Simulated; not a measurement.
Zr_Si in alpha quartz (start: the Si site; 72-site cell, 2×2×2 Γ-centred sampling), O-rich (Δμ(Si) = -8.33 eV, Δμ(Zr) = -10.26 eV, bounded by monoclinic ZrO2; only phases computed here count, gases as isolated molecules at 0 K). Level of theory: PBE, PAW (plane waves to 420 eV). In charge state 0 (not spin-polarised) the formation energy is 1.23 eV. The crystal has 2.49 × 10^22 Si sites per cm³.

Task: Estimate the equilibrium concentration at 1300 K in the dilute limit, leaving out vibrational entropy and degeneracy. Keep the alpha quartz host, although real quartz turns into its beta form well below this temperature.

Result: kT = 0.1120 eV; c = N exp(−E_f / kT) = 2.49 × 10^22 × exp(−11.0) ≈ 4 × 10^17 cm^-3. An error of 0.2 eV in E_f moves this by a factor of 6.
